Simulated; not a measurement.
**How far PBE and r2SCAN part for RbCl, biaxial strain −3.15 %, plane normal [001], relaxed out of plane**

The parent structure is RbCl in the rock salt structure (space group Fm-3m, No. 225; a = 6.698 Å). Axes: x, y, z lie along the cube axes.

(Cell as relaxed with PBE.)

Levels (PAW): PBE (420 eV, no SOC); r2SCAN (500 eV, no SOC).

Each level relaxes its own structure.

| base | PBE | r2SCAN |
|---|---|---|
| volume per atom | 37.56 Å³ | 36.16 Å³ |
| lattice parameter a | 6.698 Å | 6.614 Å |
| band gap | 4.84 eV | 5.55 eV |

The change: compressive biaxial strain of 3.15 % in the plane normal to [001], as in epitaxy on a mismatched substrate; the out-of-plane cell vector and the atoms relax.

```tsv
quantity	PBE	r2SCAN
mean in-plane stress (compression positive)	+1.4 GPa	…
valley order (the lowest conduction-band minima on the path, energy above the VBM, named in the base's zone)	Γ 4.97 eV; X along [100] 6.17 eV; X along [001] 6.23 eV	…
out-of-plane strain	+1.16 %	…
```

Task: Predict the r2SCAN column.

Result: 
- mean in-plane stress (compression positive), r2SCAN: +1.8 GPa
- valley order (the lowest conduction-band minima on the path, energy above the VBM, named in the base's zone), r2SCAN: Γ 5.70 eV; X along [100] 6.58 eV; X along [001] 6.64 eV
- out-of-plane strain, r2SCAN: +0.83 %

PBE's in-plane stress lies 0.35 GPa below r2SCAN's; both order the valleys alike; PBE's out-of-plane strain lies 0.33 % above r2SCAN's. Neither level is exact; r2SCAN is the comparison here, not a measurement.

Stability against distortions was not tested.
